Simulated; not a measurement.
Structure of liquid or glassy (it is in mid-quench) Si26O46 (periodic cell): The frame is taken from the quench, at a set temperature of 1440 K (mean kinetic temperature of the ramp that ends there 1699 K), run with the CHGNet potential and a short-range wall. O atoms were pushed apart under 1.9 Å during the dynamics, to hinder bonds among them. The volume is set by the preparation, not predicted. It is a model cell: composition and starting density were chosen by hand, and all elements were melted together. Formal charges leave 12 electrons over. Levels lie close to the Fermi energy in this frame, and no moments were tried. The stretch lasted under a few ps.

```
CELL_PARAMETERS angstrom
     10.16936     0.00000     0.00000
      0.00000    10.16936     0.00000
      0.00000     0.00000    10.16936
ATOMIC_POSITIONS crystal
  Si 0.24444 0.41728 0.10483
  Si 0.23920 0.55434 0.59232
  Si 0.85568 0.70021 0.02101
  Si 0.19362 0.81243 0.72255
  Si 0.64992 0.94371 0.97694
  Si 0.16612 0.66669 0.98622
  Si 0.53278 0.99949 0.42565
  Si 0.51652 0.44712 0.66985
  Si 0.85812 0.18383 0.53810
  Si 0.20484 0.07952 0.37618
  Si 0.17407 0.04625 0.79778
  Si 0.01894 0.16473 0.90346
  Si 0.81779 0.71091 0.31327
  Si 0.09100 0.48797 0.31675
  Si 0.79501 0.44563 0.51269
  Si 0.21594 0.11891 0.08762
  Si 0.36175 0.18118 0.60528
  Si 0.65534 0.47752 0.92823
  Si 0.36191 0.86280 0.93074
  Si 0.56366 0.67814 0.31826
  Si 0.73663 0.18270 0.81957
  Si 0.03405 0.37728 0.68123
  Si 0.67242 0.06587 0.24043
  Si 0.52892 0.49775 0.17474
  Si 0.92268 0.98743 0.34866
  Si 0.37418 0.84642 0.44487
  O  0.10948 0.94410 0.67826
  O  0.15865 0.50330 0.45493
  O  0.79561 0.81918 0.94929
  O  0.33164 0.87007 0.76972
  O  0.24947 0.19172 0.48570
  O  0.66834 0.48640 0.59263
  O  0.78047 0.57510 0.93513
  O  0.87433 0.13850 0.90907
  O  0.12225 0.71856 0.84235
  O  0.80924 0.69872 0.16607
  O  0.40013 0.55796 0.60929
  O  0.63739 0.04752 0.84184
  O  0.06064 0.07223 0.32569
  O  0.83539 0.56182 0.38333
  O  0.23143 0.92158 0.45237
  O  0.67843 0.32893 0.85798
  O  0.47454 0.11260 0.53415
  O  0.76788 0.16839 0.66115
  O  0.27112 0.06090 0.22733
  O  0.30182 0.16236 0.75167
  O  0.52174 0.86895 0.93798
  O  0.21767 0.71580 0.60363
  O  0.54825 0.67566 0.15302
  O  0.86742 0.03664 0.47366
  O  0.01670 0.67024 0.05542
  O  0.52151 0.49399 0.82658
  O  0.29781 0.25887 0.04353
  O  0.61038 0.51280 0.32663
  O  0.29609 0.74671 0.01777
  O  0.68868 0.76609 0.38882
  O  0.39208 0.43522 0.16593
  O  0.40473 0.71296 0.37125
  O  0.02440 0.32727 0.84753
  O  0.17469 0.44664 0.70990
  O  0.82513 0.30241 0.44154
  O  0.05419 0.12373 0.05957
  O  0.20870 0.51721 0.98694
  O  0.45406 0.30674 0.64991
  O  0.29584 0.99820 0.00072
  O  0.58701 0.99876 0.11401
  O  0.15819 0.36450 0.22618
  O  0.63545 0.41988 0.07790
  O  0.93964 0.81953 0.34729
  O  0.93093 0.49235 0.61642
  O  0.98943 0.22972 0.60957
  O  0.83378 0.01948 0.21160
```

These are PBE, scalar-relativistic without spin-orbit coupling (plane waves to 420 eV, PAW) values and carry that method's errors. Sampling: the zone centre alone; Fermi-Dirac width 0.1 eV; no spin polarisation. One k-point is coarse where levels lie close to the Fermi energy, as here: forces can move by some tenths of an eV/Å on a denser mesh.

**Question.** What static pressure (without the ions' kinetic part) does the frame have on this sampling and cutoff?

**Answer.** 1.28 GPa

**Question.** What forces act on the atoms?

**Answer.** 
| atom | Fx | Fy | Fz |
|---|---|---|---|
| Si1 | 2.62 | -4.76 | -1.90 |
| Si2 | 0.00 | -1.01 | 0.46 |
| Si3 | 1.71 | -3.19 | -1.47 |
| Si4 | -3.22 | -1.25 | 0.74 |
| Si5 | 1.61 | -0.21 | -2.45 |
| Si6 | -3.86 | 0.67 | -0.90 |
| Si7 | 0.48 | -0.12 | 0.47 |
| Si8 | -0.21 | 2.72 | -0.35 |
| Si9 | 0.80 | -1.75 | 0.34 |
| Si10 | 2.74 | -2.91 | 0.77 |
| Si11 | 1.20 | 1.47 | -1.51 |
| Si12 | 3.90 | 3.70 | -0.12 |
| Si13 | 3.93 | -0.57 | 5.81 |
| Si14 | -1.53 | 0.95 | -2.26 |
| Si15 | 3.69 | 4.24 | -2.22 |
| Si16 | 2.67 | 0.33 | -0.59 |
| Si17 | -1.04 | 2.39 | 1.02 |
| Si18 | 0.19 | -2.43 | -1.42 |
| Si19 | 1.82 | 2.65 | 1.52 |
| Si20 | -0.66 | -0.08 | 0.63 |
| Si21 | -0.04 | -1.50 | 0.64 |
| Si22 | -2.37 | -1.24 | 2.47 |
| Si23 | -0.18 | 1.91 | 0.05 |
| Si24 | 5.08 | 1.65 | 0.54 |
| Si25 | 2.97 | -4.10 | -7.59 |
| Si26 | 0.05 | 2.68 | 1.78 |
| O27 | 0.38 | 0.42 | 1.16 |
| O28 | 2.58 | 0.29 | 3.03 |
| O29 | -2.94 | 5.40 | -0.89 |
| O30 | 1.77 | -0.12 | 1.45 |
| O31 | -0.63 | -0.22 | -0.46 |
| O32 | -3.24 | -1.04 | 1.62 |
| O33 | 0.33 | 0.28 | 0.12 |
| O34 | -7.69 | -0.96 | -1.31 |
| O35 | 0.72 | 1.36 | -2.56 |
| O36 | -1.62 | -0.67 | -1.13 |
| O37 | 0.76 | -1.80 | -0.02 |
| O38 | 2.29 | 1.44 | 1.96 |
| O39 | -3.42 | -0.15 | 0.52 |
| O40 | 0.38 | -0.78 | 1.73 |
| O41 | -0.33 | 1.88 | -1.57 |
| O42 | 1.95 | -1.93 | -0.79 |
| O43 | 3.21 | -3.17 | -2.12 |
| O44 | -2.53 | 0.32 | 2.26 |
| O45 | 0.14 | 1.37 | 1.28 |
| O46 | -2.73 | -2.98 | 0.06 |
| O47 | -3.42 | -3.24 | -1.20 |
| O48 | -0.60 | -2.09 | -1.39 |
| O49 | -0.95 | -2.26 | 1.28 |
| O50 | -2.80 | 2.94 | 5.85 |
| O51 | 0.11 | 0.63 | -0.81 |
| O52 | 1.25 | 1.37 | 0.60 |
| O53 | -2.92 | 0.20 | 0.36 |
| O54 | -3.55 | 1.21 | -1.52 |
| O55 | 1.11 | 0.42 | 0.73 |
| O56 | -3.23 | -0.62 | -1.21 |
| O57 | -1.74 | 0.87 | 0.48 |
| O58 | 2.05 | -2.47 | -1.72 |
| O59 | -0.25 | -1.15 | -1.01 |
| O60 | 1.53 | 1.93 | -2.88 |
| O61 | -1.46 | 1.55 | -0.58 |
| O62 | 2.12 | 0.58 | -0.21 |
| O63 | 0.49 | -2.13 | 1.06 |
| O64 | 0.21 | 1.09 | -0.33 |
| O65 | -0.42 | 0.11 | -1.29 |
| O66 | 2.29 | 0.22 | 0.79 |
| O67 | -0.98 | 0.34 | 1.15 |
| O68 | -1.77 | 1.50 | 0.55 |
| O69 | -0.81 | 1.07 | 0.23 |
| O70 | -0.81 | -2.71 | -0.16 |
| O71 | 3.60 | 1.93 | 0.83 |
| O72 | -0.78 | -0.46 | 1.62 |
(forces in eV/Å)
